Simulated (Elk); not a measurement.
## Worked example: self-consistent single point of ScIr (Pm-3m, 2 atoms in the cell) in Elk

Computed with PBEsol, all-electron FP-LAPW, Elk's shipped species files, APW+lo basis with extra local orbitals in Elk.

This input was run:

```
tasks
  0

xctype
  22

rgkmax
  8.0

gmaxvr
  14.0

nxlo
  2

lorbcnd
  .true.

rmtscf
  0.95

lmaxi
  3

stype
  0

swidth
  0.00734986

maxscl
  100

scale
  6.058461956

avec
    1.0000000000    0.0000000000    0.0000000000
    0.0000000000    1.0000000000    0.0000000000
    0.0000000000    0.0000000000    1.0000000000

atoms
  2
  'Sc.in'
  1
  0.5000000000  0.5000000000  0.5000000000    0.0 0.0 0.0
  'Ir.in'
  1
  0.0000000000  0.0000000000  0.0000000000    0.0 0.0 0.0

ngridk
  7 7 7
```

The program printed (abridged):

```
│ Elk code version 10.2.4 │

All units are atomic (Hartree, Bohr, etc.)

│ Ground-state run starting from atomic densities │

Lattice vectors :
   6.058461956       0.000000000       0.000000000
   0.000000000       6.058461956       0.000000000
   0.000000000       0.000000000       6.058461956

Unit cell volume      :    222.3756115
Brillouin zone volume :    1.115456015

Muffin-tin inner radius fraction :   0.1000000000E-01

Nuclei treated as point charges

Species :    1 (Sc)
 parameters loaded from : Sc.in
 name : scandium
 nuclear charge    :   -21.00000000
 electronic charge :    21.00000000
 atomic mass :    81949.61066
 muffin-tin radius :    2.280000000
 number of radial points in muffin-tin :    497
 atomic positions (lattice), magnetic fields (Cartesian) :
   1 :   0.00000000  0.00000000  0.00000000    0.00000000  0.00000000  0.00000000

Species :    2 (Ir)
 parameters loaded from : Ir.in
 name : iridium
 nuclear charge    :   -77.00000000
 electronic charge :    77.00000000
 atomic mass :    350390.1559
 muffin-tin radius :    2.660000000
 number of radial points in muffin-tin :    697
 atomic positions (lattice), magnetic fields (Cartesian) :
   1 :   0.50000000  0.50000000  0.50000000    0.00000000  0.00000000  0.00000000

Total number of atoms per unit cell :    2

Spin treatment :
 spin-unpolarised

Number of Bravais lattice symmetries :   48
Number of crystal symmetries         :   48
Crystal has inversion symmetry
Real symmetric eigensolver will be used

k-point grid :      7     7     7
k-point offset :    0.000000000       0.000000000       0.000000000
k-point set is reduced with full crystal symmetry group
Total number of k-points :       20

Muffin-tin radius times maximum |G+k| :    8.000000000
 using average radius
Maximum |G+k| for APW functions       :    3.238866397
Maximum (1/2)|G+k|²                   :    5.245127768
Maximum |G| for potential and density :    14.00000000
 potential will be trimmed for |G| > 2 gkmax
Constant for pseudocharge density :    9
Radial integration step length :    4

G-vector grid sizes :     27    27    27
Number of G-vectors :    10395

Maximum angular momentum used for
 APW functions                      :    8
 outer part of muffin-tin           :    6
 inner part of muffin-tin           :    3

Total nuclear charge    :   -98.00000000
Total core charge       :    58.00000000
Total valence charge    :    40.00000000
Total excess charge     :    0.000000000
Total electronic charge :    98.00000000

Effective Wigner radius, rₛ :   0.8151874596

Number of empty states         :    8
Total number of valence states :   28
Total number of core states    :   58

Conduction state local-orbitals added automatically
Total number of local-orbitals :  178

Exchange-correlation functional :     22     0     0
 PBEsol, Phys. Rev. Lett. 100, 136406 (2008)
 gradient requirement :    1
 generalised gradient approximation (GGA)

Smearing type :    0
 Gaussian
Smearing width :   0.7349860000E-02
Effective electronic temperature (K) :    2320.902224

Mixing type :    3
 Broyden mixing, J. Phys. A: Math. Gen. 17, L317 (1984)

Kohn-Sham potential initialised from atomic data

│ Self-consistent loop started │
│ Loop number : 1 │
 total energy                :     -18620.5061705
│ Loop number : 2 │
 total energy                :     -18620.6051801
RMS change in Kohn-Sham potential (target) :   0.1768583861     (  0.1000000000E-05)
Absolute change in total energy (target)   :   0.9900956230E-01 (  0.1000000000E-03)
│ Loop number : 3 │
 total energy                :     -18620.5721771
RMS change in Kohn-Sham potential (target) :   0.1704918361     (  0.1000000000E-05)
Absolute change in total energy (target)   :   0.8250622890E-02 (  0.1000000000E-03)
│ Loop number : 4 │
 total energy                :     -18618.1894315
RMS change in Kohn-Sham potential (target) :   0.1061983322     (  0.1000000000E-05)
Absolute change in total energy (target)   :    2.384808199     (  0.1000000000E-03)
│ Loop number : 5 │
 total energy                :     -18618.6428222
RMS change in Kohn-Sham potential (target) :   0.4974076202E-01 (  0.1000000000E-05)
Absolute change in total energy (target)   :   0.1428113482     (  0.1000000000E-03)
│ Loop number : 6 │
 total energy                :     -18616.3210556
RMS change in Kohn-Sham potential (target) :   0.2159189412E-01 (  0.1000000000E-05)
Absolute change in total energy (target)   :    2.357469486     (  0.1000000000E-03)
│ Loop number : 7 │
 total energy                :     -18616.6398277
RMS change in Kohn-Sham potential (target) :   0.7944232243E-03 (  0.1000000000E-05)
Absolute change in total energy (target)   :   0.2705952824     (  0.1000000000E-03)
│ Loop number : 8 │
 total energy                :     -18616.5918391
RMS change in Kohn-Sham potential (target) :   0.4984458237E-03 (  0.1000000000E-05)
Absolute change in total energy (target)   :   0.1156373605     (  0.1000000000E-03)
│ Loop number : 9 │
 total energy                :     -18616.6000404
RMS change in Kohn-Sham potential (target) :   0.1950305478E-03 (  0.1000000000E-05)
Absolute change in total energy (target)   :   0.2070806091E-01 (  0.1000000000E-03)
│ Loop number : 10 │
 total energy                :     -18616.6070145
RMS change in Kohn-Sham potential (target) :   0.9354324318E-04 (  0.1000000000E-05)
Absolute change in total energy (target)   :   0.1797077464E-02 (  0.1000000000E-03)
│ Loop number : 11 │
 total energy                :     -18616.5977759
RMS change in Kohn-Sham potential (target) :   0.1088699808E-04 (  0.1000000000E-05)
Absolute change in total energy (target)   :   0.8789312458E-02 (  0.1000000000E-03)
│ Loop number : 12 │
 total energy                :     -18616.5988841
RMS change in Kohn-Sham potential (target) :   0.2664900411E-05 (  0.1000000000E-05)
Absolute change in total energy (target)   :   0.1089125690E-02 (  0.1000000000E-03)
│ Loop number : 13 │
 total energy                :     -18616.5985458
RMS change in Kohn-Sham potential (target) :   0.1788967239E-05 (  0.1000000000E-05)
Absolute change in total energy (target)   :   0.6106219480E-03 (  0.1000000000E-03)
│ Loop number : 14 │
 total energy                :     -18616.5986086
RMS change in Kohn-Sham potential (target) :   0.1130069203E-05 (  0.1000000000E-05)
Absolute change in total energy (target)   :   0.8982504005E-04 (  0.1000000000E-03)
│ Loop number : 15 │
 total energy                :     -18616.5986901
RMS change in Kohn-Sham potential (target) :   0.1932611491E-06 (  0.1000000000E-05)
Absolute change in total energy (target)   :   0.5906770457E-04 (  0.1000000000E-03)
Convergence targets achieved

│ Loop number : 16 │

Energies :
 Fermi                       :     0.378600360846
 sum of eigenvalues          :     -11400.3406404
 electron kinetic            :      21116.2107279
 core electron kinetic       :      20293.7252238
 Coulomb                     :     -39350.3907327
 Coulomb potential           :     -32013.2976976
 nuclear-nuclear             :     -1377.95268531
 electron-nuclear            :     -43931.5783972
 Hartree                     :      5959.14034981
 Madelung                    :     -23343.7418839
 xc potential                :     -503.253670750
 exchange                    :     -376.140013676
 correlation                 :     -6.27867669842
 total energy                :     -18616.5986952

Density of states at Fermi energy :   0.2304789941
 (states/Hartree/unit cell)

Estimated indirect band gap :   0.2804400807E-01
 from k-point     10 to k-point      4
Estimated direct band gap   :   0.5507137626E-01
 at k-point      4

Charges :
 core                        :    58.00000000
 valence                     :    40.00000000
 interstitial                :    2.909104887
 muffin-tins (core leakage)
  species :    1 (Sc)
   atom    1                 :    19.04604300     (  0.1206094780E-07)
  species :    2 (Ir)
   atom    1                 :    76.04485211     (  0.5133092393E-03)
 total in muffin-tins        :    95.09089511
 total calculated charge     :    98.00161543
 total charge                :    98.00000000
 error                       :   0.1615434921E-02

│ Self-consistent loop stopped │
```

The run converged in 16 iterations. The count includes the last loop, which Elk runs after its targets are met.

The estimated band gaps in the log are only spacings between the levels just below and just above the Fermi energy on the 7×7×7 mesh. They don't make this intermetallic a semiconductor, since bands can cross the Fermi energy between the mesh points. The low density of states at the Fermi energy hangs on the same coarse mesh.

The starting cell comes from a database of published, mostly measured structures (it also holds non-ambient and calculated ones), without a prior relaxation at this level. Spin-orbit coupling is off. Values depend on the basis (sphere radii, cutoffs, local orbitals), which need not be converged.
